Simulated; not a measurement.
Results of PBE (plane waves, PAW) for AlB2-type MgB2.

Numerical settings: plane-wave cutoff 520 eV, 24×24×18 k mesh (along the axes of the cell as run), Fermi–Dirac smearing of 0.084 eV width (chosen automatically), scalar-relativistic PAW data made under PBE.

Computed at the level's own relaxed cell.

Elastic tensor (GPa, Voigt notation, ions relaxed):

```
  427.0    58.2    33.3     0.0     0.0     0.0
   58.2   427.0    33.3     0.0     0.0     0.0
   33.3    33.3   264.6     0.0     0.0     0.0
    0.0     0.0     0.0    71.0     0.0     0.0
    0.0     0.0     0.0     0.0    71.0     0.0
    0.0     0.0     0.0     0.0     0.0   184.4
```

Q: Work out the Voigt, Reuss and Hill averages of the bulk and shear moduli, Young's modulus and Poisson's ratio from the printed constants.

A: K_V = [C11 + C22 + C33 + 2(C12 + C13 + C23)]/9 = [1118.6 + 2 × 124.8]/9 = 152.0 GPa. G_V = [1118.6 − 124.8 + 3 × 326.4]/15 = 131.5 GPa. From the compliances S = C⁻¹, K_R = 143.2 and G_R = 108.1 GPa. Hill means: K = 147.6, G = 119.8 GPa. E = 9KG/(3K + G) = 283 GPa, ν = (3K − 2G)/(6K + 2G) = 0.18, K/G = 1.23.

The computed numbers hold no vibrational or temperature effects.
